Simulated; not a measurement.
Consider a 32-atom cell of (Zn,Hg)S started in the zinc blende structure, site fractions Zn 0.938, Hg 0.062, short-range order -0.07 among the nearest mixed sites of the first mixed sublattice (0 is random, a negative value favours unlike neighbours), space group I-43m at the end, an ordered arrangement that its symmetry holds. Its start:

```xyz
32
Lattice="-5.4864 5.4864 5.4864 5.4864 -5.4864 5.4864 5.4864 5.4864 -5.4864" Properties=species:S:1:pos:R:3 pbc="T T T"
Hg     5.4864     2.7432    -2.7432
Zn     5.4956    -0.0234     0.0234
Zn     5.4864    -2.7432     2.7432
Zn     2.7198     5.5098    -2.7340
Zn     0.0092     0.0234    -0.0234
Zn     2.7198     2.7524     0.0234
Zn     2.7666     0.0234     2.7340
Zn     5.4864     2.7432     2.7432
Zn     2.7666    -2.7524     5.5098
Zn    -0.0092     5.4631    -0.0234
Zn     0.0000     2.7432     2.7432
Zn     2.7666     5.4631     2.7524
Zn    -0.0092     0.0234     5.5098
Zn     2.7198     2.7340     5.4631
Zn    -2.7666     5.4631     2.7340
Zn    -2.7198     2.7524     5.4631
S      1.4728    -1.2704     4.2161
S      6.8497     1.3800     1.3718
S      1.3714     4.1065    -1.3800
S     -1.3633     1.3718     4.1065
S      1.3633     1.3718     1.3800
S      4.1232     4.1065     1.3718
S      4.1232     1.3800     4.1146
S     -4.1232     4.1065     4.1146
S     -1.3633     4.1146     1.3800
S      1.4728     6.7568     1.2704
S      1.3633     4.1146     4.1065
S      4.1150    -4.1065     4.1065
S      1.3714     1.3800     6.8664
S      4.0136     4.2161    -4.2161
S      4.0136     1.2704    -1.2704
S      4.1150    -1.3800     1.3800
```

The mixing enthalpy is taken against the end members in the zinc blende type (which need not be the stable form of HgS), relaxed in the same cell and mesh.

These are PBE (plane waves to 420 eV, PAW) values and carry that method's errors. No spin–orbit coupling; with elements this heavy it can move edges by tenths of an eV. Its k-point mesh 3×3×3, Fermi–Dirac width 0.01 eV.

```json
[
 {"end member": "ZnS", "weight": "0.938", "volume per atom (Å³)": "20.19", "PBE gap (eV)": "2.01"},
 {"end member": "HgS", "weight": "0.062", "volume per atom (Å³)": "26.81", "PBE gap (eV)": "0.00"}
]
```

### Question
Predict the alloy's volume, bond lengths, mixing enthalpy and gap.

### Answer
The volume per atom is 20.57 Å³, the S–Zn bonds (within 1.22 times the sum of covalent radii) comes out as 2.362 Å on average, from 2.352 to 2.368 (60) and the Hg–S bonds (within 1.22 times the sum of covalent radii) is 2.548 Å on average, from 2.548 to 2.548 (4). The mixing enthalpy per site of the mixed sublattice comes out as 10 meV. The departure of the mean lattice parameter from Vegard's line is under 0.15 %, inside the noise of the relaxations and the PBE gap over the mesh and listed points off it comes out as 1.76 eV.
